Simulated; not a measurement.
Short convergence ladders for ZnBiF6 (R-3, 8 atoms in the cell)

```
CELL_PARAMETERS angstrom
      2.76096     1.59404     4.76470
     -2.76096     1.59404     4.76470
      0.00000    -3.18808     4.76470
ATOMIC_POSITIONS crystal
  Zn 0.50000 0.50000 0.50000
  Bi 0.00000 0.00000 0.00000
  F  0.64137 0.83732 0.26069
  F  0.35863 0.16268 0.73931
  F  0.26069 0.64137 0.83732
  F  0.73931 0.35863 0.16268
  F  0.83732 0.26069 0.64137
  F  0.16268 0.73931 0.35863
```

Base method: LDA (PW92), default PAW files made with PBE (plane waves).

Base settings: basis.ecutwfc = 420 eV; kpoints.mp_grid.grid = 6 6 6; hamiltonian.xc = lda; hamiltonian.pseudopotentials = {kind: paw} (the program's default PAW files); scf.occupations.method = fermi_dirac; scf.occupations.width = 0.1 eV.

Core times come from one kind of shared machine, to one figure; runs under 30 s give none.

**Zone-centre phonons against the cutoff**

In this ladder: phonons.method = dfpt.

The mesh stays at the base's, so the ladder's end is converged at best in this setting alone.

Frequencies are those of the unrelaxed cell; negative ones stand for imaginary modes. With a partly filled band there is no LO-TO splitting to add.

Only quantities that move along the ladder and can be compared are tabulated.

```tsv
basis.ecutwfc	highest zone-centre frequency (cm⁻¹)	lowest optical frequency (cm⁻¹)	core time / last (rough)
210 eV	715.2	-126.9	0.4
295 eV	473.5	101.6	0.6
355 eV	481.3	82.0	0.6
420 eV	479.7	84.9	1
```

Coarsest basis.ecutwfc that holds the lowest optical frequency within 10 cm⁻¹ of the last step, with all finer ones: 355 eV; the step before is off by 17 cm⁻¹.

Coarsest basis.ecutwfc that holds the highest zone-centre frequency within 10 cm⁻¹ of the last step, with all finer ones: 295 eV; the step before is off by 240 cm⁻¹.

**The force threshold of a relaxation**

On ZnBiF₆ (R3, 8 atoms in the cell): one atom moved by 0.15 angstrom.

In this ladder: relax = atoms.

The mesh stays at the base's, so the ladder's end is converged at best in this setting alone.

Only quantities that move along the ladder and can be compared are tabulated.

| relax.f_tol | largest force left (eV/Å) | relaxation steps | core time / last (rough) |
|---|---|---|---|
| 0.2 eV/Å | 0.0400 | 4 | 0.6 |
| 0.05 eV/Å | 0.0433 | 5 | 0.7 |
| 0.02 eV/Å | 0.0044 | 5 | 0.8 |
| 0.001 eV/Å | 0.0013 | 7 | 1 |

Coarsest relax.f_tol that holds the largest force left within 0.01 eV/Å of the last step, with all finer ones: 0.02 eV/Å; the step before is off by 0.042 eV/Å.

On the base run: the cell holds an odd number of electrons, which leaves a band partly filled. No starting moments were set and no magnetic orders were compared, so a magnetic state may lie lower. The starting cell comes from a database of computed structures (which also holds hypothetical and non-ambient phases and stackings), without a prior relaxation at this level. Its lattice was rescaled by up to half a per cent.

Keys are those of the program.
